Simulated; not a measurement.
Substrate model: beta-cristobalite SiO2(111) with single silanols, 2x2 cell, lowest Si atoms H-capped and held; cell 10.3 x 10.3 Å at 60°; in-plane lattice constant set by hand; about 7 Å thick over its heavy atoms, 24 atoms held. The numbers are results of PBE-D3(BJ) (plane waves to 420 eV, PAW), not measurements. Sampling: 1x1x1 k points. The slab states were run without spin polarisation. No Hubbard U. A thicker slab, a larger cell or a denser mesh can move such energies by a tenth of an eV or more. No zero-point or entropy terms are included. Relaxed states are local minima reached from one prepared geometry each.

Two relaxed structures of one slab. First:

```
atom     x (Å)  y (Å)   z (Å)
------  ------  -----  ------
Si(12)   7.409  4.565   7.624
O(29)    5.915  5.232   7.528
O(36)    7.432  3.209   6.693
O(41)    8.467  5.682   7.063
O(50)    7.843  4.248   9.140
H(51)    7.316  3.714   9.844
Ti(a0)   7.219  4.375  12.380
N(a1)    6.353  4.093  14.063
C(a2)    5.579  5.028  14.851
H(a3)    5.617  6.029  14.404
H(a4)    4.518  4.719  14.930
H(a5)    5.971  5.102  15.884
C(a6)    6.337  2.750  14.610
H(a7)    5.310  2.341  14.671
H(a8)    6.931  2.064  13.987
H(a9)    6.763  2.723  15.632
N(a10)   6.663  2.928  11.119
C(a11)   7.335  1.632  11.124
H(a12)   7.291  1.160  10.125
H(a13)   8.386  1.754  11.424
H(a14)   6.859  0.919  11.823
C(a15)   5.271  2.801  10.684
H(a16)   5.205  2.371   9.671
H(a17)   4.691  2.140  11.352
H(a18)   4.777  3.778  10.647
N(a19)   9.105  4.208  12.671
C(a20)  10.022  4.355  11.553
H(a21)  10.636  3.443  11.415
H(a22)   9.483  4.536  10.612
H(a23)  10.720  5.201  11.722
C(a24)   9.794  3.919  13.912
H(a25)  10.380  2.983  13.841
H(a26)  10.506  4.726  14.174
H(a27)   9.077  3.820  14.736
N(a28)   6.721  6.087  11.711
C(a29)   5.297  6.319  11.521
H(a30)   5.019  6.351  10.454
H(a31)   4.707  5.529  12.011
H(a32)   4.992  7.283  11.969
C(a33)   7.544  7.121  11.122
H(a34)   8.606  6.916  11.314
H(a35)   7.382  7.182  10.028
H(a36)   7.302  8.115  11.543
```

Second:

```
atom     x (Å)  y (Å)   z (Å)
------  ------  -----  ------
Si(12)   7.507  4.553   7.762
O(29)    6.076  5.299   7.477
O(36)    7.562  3.223   6.778
O(41)    8.661  5.628   7.279
O(50)    7.647  4.154   9.296
H(51)    6.172  2.488   9.882
Ti(a0)   7.358  4.477  11.251
N(a1)    7.124  4.058  13.173
C(a2)    6.026  4.444  14.031
H(a3)    5.341  5.122  13.507
H(a4)    5.437  3.571  14.385
H(a5)    6.389  4.959  14.944
C(a6)    8.020  3.166  13.878
H(a7)    7.533  2.211  14.171
H(a8)    8.898  2.925  13.263
H(a9)    8.388  3.624  14.819
N(a10)   6.448  2.395  10.864
C(a11)   7.517  1.380  10.906
H(a12)   7.144  0.402  10.562
H(a13)   8.344  1.701  10.262
H(a14)   7.880  1.278  11.935
C(a15)   5.279  1.989  11.662
H(a16)   4.880  1.025  11.314
H(a17)   5.576  1.908  12.713
H(a18)   4.495  2.751  11.580
N(a19)   9.186  5.068  11.532
C(a20)  10.289  4.839  10.627
H(a21)  11.066  4.214  11.126
H(a22)   9.946  4.339   9.717
H(a23)  10.791  5.783  10.337
C(a24)   9.650  5.757  12.721
H(a25)  10.461  5.196  13.228
H(a26)  10.067  6.752  12.465
H(a27)   8.830  5.894  13.433
N(a28)   6.207  5.973  11.269
C(a29)   4.902  5.715  10.703
H(a30)   4.675  6.391   9.863
H(a31)   4.836  4.697  10.294
H(a32)   4.096  5.816  11.457
C(a33)   6.366  7.285  11.851
H(a34)   7.370  7.389  12.282
H(a35)   6.220  8.079  11.100
H(a36)   5.630  7.457  12.662
```

Task: Which bonds form, break or change markedly between them, and what is the energy change?

Result: 
```
pair           first (Å)  second (Å)                        change
-------------  ---------  ----------  ----------------------------
O(50)-H(51)         1.03        2.30                        breaks
O(50)-Ti(a0)        3.30        2.00                         forms
H(51)-N(a10)        1.63        1.02                         forms
Ti(a0)-N(a10)       2.00        2.30  loosens but stays in contact
```
Energy change -0.79 eV.

The cristobalite slab is an idealised model of a hydroxylated silica surface, not a relaxed bulk phase.
